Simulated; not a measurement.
## Response to strain in CdS

Base system: CdS in the zinc blende structure (space group F-43m, No. 216).

CdS is modelled in the cubic space group F-43m (No. 216), the zinc blende structure, Pearson symbol cF8. Cell: a = 5.8242 Å, b = 5.8242 Å, c = 5.8242 Å, α = 90.00°, β = 90.00°, γ = 90.00°. Cd on 4a is coordinated by 4 S at 2.522 Å (tetrahedral). S on 4d sees 4 Cd at 2.522 Å (tetrahedral). (Neighbours: up to the widest gap in distance over summed covalent radii, below 1.35, at either atom; cation-cation and far metal-metal contacts left out.)
(The calculation used a cell of 2 atoms; values per cell refer to that cell.)

Strains are applied to the cell and any free atomic positions relax.

Computed with an electronic-structure code, PBEsol, PAW, cutoff 420 eV, spin-orbit coupling left out.

Notes on the quantities. hole mass: degenerate bands, along [100].

| variant | hole mass | band gap | electron mass |
|---|---|---|---|
| base | 0.12, 0.75, 0.75 mₑ (at Γ) | 1.01 eV | 0.11 mₑ (at Γ) |
| isotropic strain −3.00 % | 0.13, 0.66, 0.66 mₑ (at Γ) | 1.19 eV | 0.13 mₑ (at Γ) |
| isotropic strain −2.50 % | 0.13, 0.67, 0.67 mₑ (at Γ) | 1.16 eV | 0.12 mₑ (at Γ) |
| isotropic strain −2.00 % | 0.13, 0.69, 0.69 mₑ (at Γ) | 1.13 eV | 0.12 mₑ (at Γ) |
| isotropic strain −1.00 % | 0.12, 0.72, 0.72 mₑ (at Γ) | 1.07 eV | 0.12 mₑ (at Γ) |
| isotropic strain −0.50 % | (withheld) | (withheld) | 0.11 mₑ (at Γ) |
| isotropic strain +1.00 % | 0.11, 0.78, 0.78 mₑ (at Γ) | 0.95 eV | 0.11 mₑ (at Γ) |
| isotropic strain +1.50 % | 0.11, 0.80, 0.80 mₑ (at Γ) | 0.92 eV | 0.11 mₑ (at Γ) |
| isotropic strain +2.00 % | 0.11, 0.81, 0.81 mₑ (at Γ) | 0.89 eV | 0.10 mₑ (at Γ) |
| isotropic strain +2.50 % | 0.11, 0.83, 0.83 mₑ (at Γ) | 0.86 eV | 0.10 mₑ (at Γ) |

### Question
Complete the table.

### Answer

- isotropic strain −0.50 %, hole mass: 0.12, 0.73, 0.73 mₑ (at Γ)
- isotropic strain −0.50 %, band gap: 1.04 eV

Masses are band curvatures over ±0.01 Å⁻¹ around the edge. Gaps are Kohn–Sham eigenvalue differences; semilocal functionals usually give less than the measured gap. No phonon test of stability was made.
